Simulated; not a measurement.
Cost and result by functional for the surface energy of the (001) surface of C54 TiSi2 in its 1x1 cell (cut with top plane 2 Si + Ti, bottom plane 2 Si + Ti), outermost plane spacing 2.14 Å in the ideal cut, in the program (plane waves, PAW). Single points on the PBE structure, on one kind of machine; costs are rough ratios of the slab run's core time (references not counted) to the cheapest single point. r2SCAN's cost holds its higher cutoff (500 against 420 eV). Differences are taken against r2SCAN for comparison alone: no measured value is at hand, so the table doesn't rank accuracy.

Slab: 18 atoms, Si12Ti6, 10.7 Å thick at the start; k 9x9x1, smearing 0.1 eV, dipole-corrected; all atoms relaxed; start symmetry kept, larger cells not searched; no spin, no spin-orbit, no U. These notes are the PBE run's.

| functional | relative cost | surface energy (J/m²) | less r2SCAN (J/m²) |
|---|---|---|---|
| RPBE | 1 | 1.73 | -0.30 |
| LDA | 1 | 2.26 | 0.23 |
| PBEsol | 1 | 2.16 | 0.13 |
| r2SCAN | 2 | 2.03 | 0.00 |
| PBE (the relaxed run's value) | – | 1.90 | -0.12 |

The values span 0.53 J/m², while the single points' costs differ by a factor of roughly 2. Differences are of unrounded values.

The program is a quantum-chemistry and plane-wave code.
